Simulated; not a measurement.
**A slab of composition Na3Bi (16 atoms a cell, 17.7 Å from the lowest to the highest atom), built from the crystal Na3Bi of space group 194, at the in-plane lattice given**

Calculation: PBE (plane waves to 420 eV, PAW).

Slab: 16 atoms; k 6x6x1, smearing 0.1 eV, dipole-corrected; all atoms relaxed; start symmetry kept, larger cells not searched; no spin, no spin-orbit, no U.

End structure:

```xyz
16
Lattice="5.4200 0.0000 0.0000 -2.7100 4.6939 0.0000 0.0000 0.0000 35.0000" Properties=species:S:1:pos:R:3 pbc="T T T"
Na     0.0000     3.1293    16.0348
Na     2.7100     1.5646     8.0271
Na     2.7100     1.5646    11.2005
Na     0.0000     3.1293    12.7431
Na     0.0000     0.0000     9.6269
Na     0.0000     0.0000    14.4006
Bi     2.7100     1.5646    14.4208
Bi     0.0000     3.1293     9.4377
Na     0.0000     3.1293    25.6828
Na     2.7100     1.5646    17.6751
Na     2.7100     1.5646    20.9668
Na     0.0000     3.1293    22.5093
Na     0.0000     0.0000    19.3093
Na     0.0000     0.0000    24.0830
Bi     2.7100     1.5646    24.2721
Bi     0.0000     3.1293    19.2891
```

```
Quantity                                                       Value
-----------------------------  -------------------------------------
work function of the top face                                2.58 eV
energy released by relaxation                               0.055 eV
cost                           about 5 core-minutes (a rough figure)
```

On this k-mesh the slab has no level between 2.81 and 2.25 eV below the vacuum. The smearing places the Fermi level inside that window, so the work function is uncertain by a few tenths of an eV.
